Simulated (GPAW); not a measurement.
Short convergence ladders for InAs (F-43m, 2 atoms in the cell)

```yaml
crystal:
  lattice:
    - [0.00000, 3.02091, 3.02091]
    - [3.02091, 0.00000, 3.02091]
    - [3.02091, 3.02091, 0.00000]
  atoms:
    - { symbol: In, position: [0.00000, 0.00000, 0.00000] }
    - { symbol: As, position: [0.25000, 0.25000, 0.25000] }
```

Base method: GPAW with LDA (Perdew-Wang 92), real-space grid, GPAW PAW datasets LDA (gpaw-data 1.0.1).

Base settings: mode = fd; h = 0.18 Å; xc = LDA; kpts = 3 3 3; mesh shift (steps) = 0 0 0; occupations.name = fermi-dirac; occupations.width = 0.05 eV; nbands = -4; convergence.forces = 0.001 eV/Å; convergence.bands = -2.

Core times come from one kind of shared machine, to one figure; runs under 30 s give none.

**Zone-centre phonons against the grid spacing**

In this ladder: nbands = -6; convergence.bands = default; symmetry.symmorphic = default; symmetry.tolerance = default; convergence.density = 1e-05 e/electron; symmetry.point_group = false; displacement = 0.02 Å.

The mesh stays at the base's, so the ladder's end is converged at best in this setting alone.

Frequencies are those of the unrelaxed cell, without the LO-TO term of polar crystals.

Only quantities that move along the ladder and can be compared are tabulated.

```csv
h,highest zone-centre frequency (cm⁻¹),core time / last (rough)
0.255 Å,242.3,0.1
0.232 Å,199.7,0.2
0.215 Å,199.7,0.3
0.18 Å,178.3,0.5
0.147 Å,185.6,1
```

Coarsest h that holds the highest zone-centre frequency within 10 cm⁻¹: not settled: the last two steps still differ by 7.3 cm⁻¹, over half the tolerance, so the ladder does not show it.

0.232 Å and 0.215 Å give the same frequency because they are the same calculation: GPAW rounds the number of grid points along each axis, and both spacings end on the same grid. Their agreement is no sign of convergence: they lie about 14 cm⁻¹ from the last step.

**The force threshold of a relaxation**

On InAs (R3m, 2 atoms in the cell): one atom moved by 0.15 angstrom.

In this ladder: convergence.density = 1e-05 e/electron; optimizer = LBFGS.

The mesh stays at the base's, so the ladder's end is converged at best in this setting alone.

Only quantities that move along the ladder and can be compared are tabulated.

| fmax | free energy less the last step's (meV/atom) | largest force left (eV/Å) | relaxation steps | core time / last (rough) |
|---|---|---|---|---|
| 0.2 eV/Å | 0.18 | 0.0710 | 3 | 0.5 |
| 0.05 eV/Å | 0.05 | 0.0136 | 4 | 0.3 |
| 0.02 eV/Å | 0.05 | 0.0136 | 4 | 0.4 |
| 0.001 eV/Å | 0.00 | 0.0005 | 11 | 1 |

The largest force left is capped by fmax itself, so it falls with the threshold and does not converge to a value of its own.

Coarsest fmax that holds the free energy within 0.1 meV/atom of the last step, with all finer ones: 0.05 eV/Å, in 4 relaxation steps against 11; the step before is off by 0.18 meV/atom. The core times scatter too much to rank the three looser thresholds: 0.05 and 0.02 eV/Å stop at the same step with different times, and the shorter run at 0.2 eV/Å shows a longer one.

On the base run: the starting cell has typed, rounded lattice constants, without a prior relaxation at this level. Its lattice was rescaled by up to half a per cent. The run gives no clean gap (levels at the Fermi energy touch, overlap or are partly filled at this smearing), which alone does not show that the compound is a metal. Without a gap this mesh is coarse (it stands for a supercell whose shortest vector is 13 Å).
